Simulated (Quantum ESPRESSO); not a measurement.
A self-consistent single point of SiO₂ (P3_221, 9 atoms in the cell) with Quantum ESPRESSO.

Method of the run: PBEsol, GBRV 1.5 ultrasoft (PBESOL) pseudopotentials (plane waves; Quantum ESPRESSO).

The change in words: lattice scaled by 1.03; ecutwfc: 40 Ry → 24 Ry; ecutrho: 200 Ry → 120 Ry. Reference geometry:
```xyz
9
Lattice="4.8703 0.0000 0.0000 -2.4352 4.2178 0.0000 0.0000 0.0000 5.3806" Properties=species:S:1:pos:R:3 pbc="T T T"
Si    -1.1416     1.9773     1.7935
Si     1.2936     2.2405     0.0000
Si     2.2832     0.0000     3.5871
O     -1.0772     3.0851     2.9476
O      0.3020     1.7424     1.1541
O      0.7752     3.6082     4.7411
O      3.2104     0.6096     2.4330
O      1.3579     1.1327     4.2265
O      2.7372     2.4755     0.6395
```

Reference input (self-consistent single point, DFT, PBEsol, plane waves, GBRV 1.5 ultrasoft (PBESOL) pseudopotentials): ecutwfc = 40 Ry; ecutrho = 200 Ry; occupations = fixed; potentials = {Si: si_pbesol_v1.uspp.F.UPF, O: o_pbesol_v1.2.uspp.F.UPF}; K_POINTS = automatic 6 6 5 0 0 0; nbnd = 30; conv_thr = 1e-08 Ry; mixing_beta = 0.4. This run's input differs from it in these lines:

```diff
@@ -10,8 +10,8 @@
   ibrav = 4
-  celldm(1) = 9.2036166973
-  celldm(3) = 1.104762366574
+  celldm(1) = 9.4797246122
+  celldm(3) = 1.104762396994
   nat = 9
   ntyp = 2
-  ecutwfc = 40
-  ecutrho = 200
+  ecutwfc = 24
+  ecutrho = 120
   occupations = 'fixed'
```

Output (repeated stretches shortened):

```
     Self-consistent Calculation

     iteration #  1     ecut=    24.00 Ry     beta= 0.40

     total energy              =    -222.25805896 Ry
     estimated scf accuracy    <       1.80871933 Ry

     iteration #  2     ecut=    24.00 Ry     beta= 0.40

     total energy              =    -222.61465529 Ry
     estimated scf accuracy    <       0.07331191 Ry

     iteration #  3     ecut=    24.00 Ry     beta= 0.40

     total energy              =    -222.61165371 Ry
     estimated scf accuracy    <       0.02656438 Ry

   [... 4 blocks of this kind left out ...]

     iteration #  8     ecut=    24.00 Ry     beta= 0.40

     total energy              =    -222.61341074 Ry
     estimated scf accuracy    <       0.00000018 Ry

     iteration #  9     ecut=    24.00 Ry     beta= 0.40
     End of self-consistent calculation

     highest occupied, lowest unoccupied level (ev):     1.8767    7.1872

!    total energy              =    -222.61341117 Ry
     estimated scf accuracy    <          7.5E-10 Ry

     convergence has been achieved in   9 iterations

     Forces acting on atoms (cartesian axes, Ry/au):

     atom    1 type  1   force =    -0.00187090    0.00324050    0.00000000
     atom    2 type  1   force =    -0.00187090   -0.00324050   -0.00000000
     atom    3 type  1   force =     0.00374181    0.00000000    0.00000000
     atom    4 type  2   force =     0.01414510    0.00281094   -0.00772909
     atom    5 type  2   force =    -0.00950689    0.01084455   -0.00772909
     atom    6 type  2   force =    -0.00463821   -0.01365549   -0.00772909
   [... lines left out ...]

     Total force =     0.040600     Total SCF correction =     0.000064

          total   stress  (Ry/bohr**3)                   (kbar)     P=     -455.11
  -0.00308493   0.00000000   0.00000000         -453.81        0.00        0.00
   0.00000000  -0.00308493   0.00000000            0.00     -453.81        0.00
   0.00000000   0.00000000  -0.00311142            0.00        0.00     -457.71

   JOB DONE.
```

The run converged in 9 iterations. Against the reference run the free energy goes up by 649 meV/atom, the pressure goes from 9.12 to -45.51 GPa, the largest force goes from 0.546 to 0.421 eV/Å and the gap on the mesh goes from 6.052 to 5.310 eV. A cutoff of 24 Ry is far too low for these potentials: most of the rise in energy and of the negative pressure is an artefact of the small basis (for the pressure, Pulay stress), not the response of SiO₂ to the stretch.

The starting cell comes from a database of computed structures (which also holds hypothetical and non-ambient phases and stackings), without a prior relaxation at this level. Its lattice was rescaled by a random factor within 2.5 % of one. For this run, on top of that: lattice scaled by 1.03.
